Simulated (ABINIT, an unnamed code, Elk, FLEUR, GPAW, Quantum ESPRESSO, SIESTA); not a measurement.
# One structure in several programs: V3Ge (Pm-3n, 8 atoms in the cell)

Self-consistent single point.

```
V3Ge
1.0
    4.78711     0.00000     0.00000
    0.00000     4.78711     0.00000
    0.00000     0.00000     4.78711
V Ge
6 2
Cartesian
  2.39355   1.19678   0.00000
  2.39355   3.59033   0.00000
  1.19678   0.00000   2.39355
  3.59033   0.00000   2.39355
  0.00000   2.39355   1.19678
  0.00000   2.39355   3.59033
  2.39355   2.39355   2.39355
  0.00000   0.00000   0.00000
```
Moments meant for the start (each program seeds them in its own way; μB, in the order of the atoms V V V V V V Ge Ge): 2.0 2.0 2.0 2.0 2.0 2.0 0.0 0.0.

All programs got the same cell, k-point mesh and kind of occupations, and the same starting moments (in the unnamed code's words: kpoints.mp_grid.grid = 3 3 3; magnetization.spin_polarized = true; scf.occupations.method = gaussian; scf.occupations.width = 0.136 eV); potentials, basis and cutoffs are each program's usual ones.

```json
[
 {"code": "Quantum ESPRESSO", "model": "PBEsol, PseudoDojo standard norm-conserving (PBESOL) pseudopotentials", "pressure (GPa)": "-9.57", "size of the net moment (μB/atom)": "0.21", "k-points": "4", "cutoff": "85 Ry"},
 {"code": "ABINIT", "model": "PBEsol, norm-conserving pseudopotentials (PseudoDojo nc-sr-04 PBEsol standard)", "pressure (GPa)": "-9.58", "size of the net moment (μB/atom)": "0.21", "k-points": "4", "cutoff": "42 Ha"},
 {"code": "FLEUR", "model": "PBEsol, all-electron FLAPW (FLEUR), scalar-relativistic valence", "pressure (GPa)": "–", "size of the net moment (μB/atom)": "0.19", "k-points": "4", "cutoff": "Kmax 3.9 1/bohr"},
 {"code": "unnamed code", "model": "PBEsol, PAW files made with PBE", "pressure (GPa)": "-9.77", "size of the net moment (μB/atom)": "0.19", "k-points": "4", "cutoff": "420 eV"},
 {"code": "SIESTA", "model": "GGA PBEsol, numerical atomic orbitals DZP, PseudoDojo PBEsol standard norm-conserving potentials (rewritten from UPF to PSML)", "pressure (GPa)": "-12.03", "size of the net moment (μB/atom)": "0.22", "k-points": "14", "cutoff": "grid 350 Ry"},
 {"code": "GPAW", "model": "PBEsol, GPAW PAW datasets PBEsol (made by gpaw-setup)", "pressure (GPa)": "-8.28", "size of the net moment (μB/atom)": "0.18", "k-points": "4", "cutoff": "850 eV"},
 {"code": "Elk", "model": "PBEsol, all-electron FP-LAPW, Elk's shipped species files, APW+lo basis with extra local orbitals", "pressure (GPa)": "–", "size of the net moment (μB/atom)": "0.17", "k-points": "4", "cutoff": "rgkmax 7.5"}
]
```

A dash marks a value that a program does not give, or that is left out as unsure.

The spread over the programs that give each value: pressure within 3.75 GPa; size of the net moment within 0.05 μB/atom.

The starting cell comes from a database of computed structures (which also holds hypothetical and non-ambient phases and stackings), without a prior relaxation at this level. Its lattice was rescaled by a random factor within 2.5 % of one. On the unnamed code's run: The moments shrank to a small part of their start, a low-spin state that need not be the lowest. In the base run, with a pressure of about -10 GPa the cell is away from its equilibrium volume at this level. Without a gap this mesh is coarse (it stands for a supercell whose shortest vector is 14 Å).

Task: Why do the programs differ, and what cannot be compared?

Result: Differences of this kind can come from the potentials, where these differ, and from what each basis and cutoff leave unconverged. The valence holds different numbers of electrons (Quantum ESPRESSO 106, ABINIT 106, FLEUR 106, the unnamed code 106, SIESTA 106, GPAW 86). The zero of total energies and Fermi levels follows the potentials and each program's conventions, so they are not compared here. SIESTA uses small atom-centred bases, whose incompleteness enters pressures, forces and empty levels differently from a plane-wave cutoff. FLEUR and Elk treat all electrons, but the usual bases taken here (sphere radii, linearisation, local orbitals, empty states) were not tested for convergence, so the values are no reference for the others. The unnamed code's pressure is given at a fixed set of plane waves, as the other plane-wave codes print theirs; with its correction for the finite basis it is -9.62 GPa. Site moments depend on each program's spheres or projections; the total moment of the cell does not. The programs reduce the same mesh by symmetry to different extents, which changes the work and not the result. In the pressure, SIESTA (by 2.46) and GPAW (by 1.29) lie more than 1 GPa from the median of the plane-wave programs.

The shared mesh is coarse (it stands for a supercell whose shortest vector is 14 Å), so the values are not converged in it. This holds above all for the small net moment: real V3Ge is a non-magnetic metal (an A15 superconductor), and the programs' agreement on a moment at this one mesh does not show that it is magnetic.

Keys are those of the unnamed code.
